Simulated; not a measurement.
## Mg in the hcp (Mg type) structure (space group P6_3/mmc, No. 194)

Mg is modelled in the hexagonal space group P6₃/mmc (No. 194), the hcp (Mg type) structure, Pearson symbol hP2. Lattice parameters: a = 3.173 Å, b = 3.173 Å, c = 5.183 Å, α = 90.00°, β = 90.00°, γ = 120.00°. Mg on 2d sees 12 Mg at 3.173 Å (anticuboctahedral). (Neighbours: up to the widest gap in distance over summed covalent radii, below 1.35, at either atom.)

Level of theory: plane-wave PAW DFT at the r2SCAN level (unnamed code 500 eV), no spin-orbit coupling. k-mesh 17×17×9 (Γ-centred); smearing 0.05 eV (Fermi–Dirac). The cell's shape still depends on the k-mesh: relaxed at 12×12×7, a = 3.191 Å and c = 5.114 Å, with nearly the same volume. The twelve equal neighbour distances are therefore not a converged result.

| Quantity | Value |
|---|---|
| Volume per atom | 22.59 Å³ |
| Density | 1.79 g/cm³ |
| Band gap | zero |
| Total energy | -1926.407 eV/atom (σ→0; compares only within this code and set-up) |

Whether these cells are dynamically stable was not tested.
